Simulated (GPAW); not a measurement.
**A self-consistent single point of Te2Pt (P-3m1, 3 atoms in the cell) with GPAW**

Method of the run: PBE, GPAW PAW datasets PBE (gpaw-data 1.0.1) (plane waves; GPAW 25.7.0).

Input as run:

```python
from ase import Atoms
from ase.units import GPa
from gpaw import GPAW, PW, FermiDirac

atoms = Atoms(['Te', 'Te', 'Pt'],
              cell=[[4.035638, 0.000000, 0.000000],
                    [-2.017819, 3.494966, 0.000000],
                    [0.000000, 0.000000, 5.463100]],
              scaled_positions=[[0.666667, 0.333333, 0.750860],
                                [0.333333, 0.666667, 0.249140],
                                [0.000000, 0.000000, 0.000000]],
              pbc=True)

calc = GPAW(mode=PW(550),
            xc='PBE',
            kpts={'size': (9, 9, 6), 'gamma': True},
            occupations=FermiDirac(0.1),
            nbands=-11,
            symmetry={'symmorphic': False, 'tolerance': 0.0005},
            maxiter=150,
            txt='-')

atoms.calc = calc

energy = atoms.get_potential_energy()
print('Energy (eV):', round(energy, 6))
forces = atoms.get_forces()
print('Forces (eV/Ang):')
print(forces.round(5))
stress = atoms.get_stress()
print('Stress (GPa, Voigt):', (stress / GPa).round(4))
```

Output, abridged:

```
Input parameters:
  kpts: {gamma: True,
         size: (9, 9, 6)}
  maxiter: 150
  mode: {ecut: 550.0,
         name: pw}
  nbands: -11
  occupations: {fixmagmom: False,
                name: fermi-dirac,
                width: 0.1}
  symmetry: {symmorphic: False,
             tolerance: 0.0005}
  xc: PBE

species:
  Te:
    name: Tellurium
    Z: 52.0
    valence: 6
    core: 46
    charge: 0.0
    file: Te.PBE.gz

    # Using partial waves for Te as LCAO basis

  Pt:
    name: Platinum
    Z: 78.0
    valence: 16
    core: 62
    charge: 0.0
    file: Pt.PBE.gz

    # Using partial waves for Pt as LCAO basis

Reference energy: -869956.729635  # eV

Spin-paired calculation

Convergence criteria:
 Maximum [total energy] change in last 3 cyles: 0.0005 eV / valence electron
 Maximum integral of absolute [dens]ity change: 0.0001 electrons / valence electron
 Maximum integral of absolute [eigenst]ate change: 4e-08 eV^2 / valence electron
 Maximum number of scf [iter]ations: 150

Symmetries present (total): 12
Symmetries with fractional translations: 0
486 k-points: 9 x 9 x 6 Monkhorst-Pack grid + [0.000000,0.000000,1/12]
62 k-points in the irreducible part of the Brillouin zone
       k-points in crystal coordinates                weights
   0:     0.00000000    0.00000000    0.00000000          1/486
   1:     0.00000000    0.00000000    0.16666667          2/486
   2:     0.00000000    0.00000000    0.33333333          2/486
   [... 7 lines left out ...]
          ...
  61:     0.44444444    0.44444444    0.50000000          6/486

Wave functions: Plane wave expansion
  Cutoff energy: 550.000 eV
  Number of coefficients (min, max): 2238, 2288
  Pulay-stress correction: 0.000000 eV/Ang^3 (de/decut=0.000000)

Occupation numbers: Fermi-Dirac:
  width: 0.1000  # eV

Eigensolver

Densities:
  Coarse grid: 24*24*30 grid
  Fine grid: 48*48*60 grid
  Total Charge: 0.000000

Density mixing:
  Method: separate
  Backend: pulay
  Linear mixing parameter: 0.05
  old densities: 5
  Damping of long wavelength oscillations: 50

Hamiltonian:
  XC and Coulomb potentials evaluated on a 48*48*60 grid
  External potential:
    NoExternalPotential

XC parameters: PBE with 2 nearest neighbor stencil

Number of atoms: 3
Number of atomic orbitals: 20
Number of bands in calculation: 25
Number of valence electrons: 28
Bands to converge: occupied

Density initialized from atomic densities
  20 bands from LCAO basis set
  5 bands from random numbers

Atomic positions and initial magnetic moments

Positions:
   0 Te     2.017821    1.164988    4.102023    ( 0.0000,  0.0000,  0.0000)
   1 Te    -0.000002    2.329978    1.361077    ( 0.0000,  0.0000,  0.0000)
   2 Pt     0.000000    0.000000    0.000000    ( 0.0000,  0.0000,  0.0000)

Unit cell:
           periodic     x           y           z      points  spacing
  1. axis:    yes    4.035638    0.000000    0.000000    24     0.1456
  2. axis:    yes   -2.017819    3.494966    0.000000    24     0.1456
  3. axis:    yes    0.000000    0.000000    5.463100    30     0.1821

  Lengths:   4.035638   4.035639   5.463100
  Angles:   90.000000  90.000000 119.999993

Effective grid spacing dv^(1/3) = 0.1646

     iter     time        total  log10-change:
                         energy   eigst   dens
iter:   1 --:--:--   -14.478284
iter:   2 --:--:--   -14.370073   -1.50  -1.30
iter:   3 --:--:--   -14.118315   -2.13  -1.32
iter:   4 --:--:--   -14.065867   -3.21  -1.42
iter:   5 --:--:--   -14.051571   -2.63  -1.56
iter:   6 --:--:--   -14.036832   -3.68  -2.08
iter:   7 --:--:--   -14.028572   -3.65  -2.38
iter:   8 --:--:--   -14.028316c  -4.88  -2.68
iter:   9 --:--:--   -14.027438c  -4.05  -2.74
iter:  10 --:--:--   -14.027469c  -5.07  -3.32
iter:  11 --:--:--   -14.027461c  -6.26  -3.36
iter:  12 --:--:--   -14.027459c  -6.75  -3.38
iter:  13 --:--:--   -14.027537c  -5.75  -3.30
   [... 2 lines left out ...]
iter:  16 --:--:--   -14.027506c  -6.31  -3.27
iter:  17 --:--:--   -14.027488c  -6.70  -3.36
iter:  18 --:--:--   -14.027525c  -5.94  -3.41
iter:  19 --:--:--   -14.027520c  -6.92  -3.49
iter:  20 --:--:--   -14.027483c  -5.89  -3.53
iter:  21 --:--:--   -14.027486c  -7.73c -4.05c

Converged after 21 iterations.

Dipole moment: (-0.000000, -0.000000, -0.000000) |e|*Ang

Energy contributions relative to reference atoms: (reference = -869956.729635)

Kinetic:         +4.463734
Potential:       -6.078417
External:        +0.000000
XC:             -12.093122
Entropy (-ST):   -0.039129
Local:           -0.300116
SIC:             +0.000000
--------------------------
Free energy:    -14.047050
Extrapolated:   -14.027486

Showing only first 2 kpts
 Kpt  Band  Eigenvalues  Occupancy
  0    12      7.56044    1.97699
  0    13      9.18991    0.00001
  0    14      9.26177    0.00001
  0    15      9.26179    0.00001

  1    12      7.41462    1.99460
  1    13      8.53774    0.00974
  1    14      9.48805    0.00000
  1    15      9.48807    0.00000

Fermi level: 8.00576

No gap
No difference between direct/indirect transitions
Energy (eV): -14.027486

Forces in eV/Ang:
  0 Te   -0.00000    0.00000   -0.24125
  1 Te    0.00000   -0.00000    0.24125
  2 Pt    0.00000    0.00000    0.00000

Stress tensor:
    -0.015804    -0.000000     0.000000
    -0.000000    -0.015804    -0.000000
     0.000000    -0.000000    -0.005866
Stress (GPa, Voigt): [-2.5321 -2.5321 -0.9398 -0.      0.     -0.    ]
```

The run converged in 21 iterations. GPAW prints stress with tension positive.

The starting cell comes from a database of computed structures (which also holds hypothetical and non-ambient phases and stackings), without a prior relaxation at this level. Its lattice was rescaled by a random factor within 2.5 % of one. Spin-orbit coupling is off. Spin polarisation is off.

Cost on one core of a shared machine: roughly 2 min.
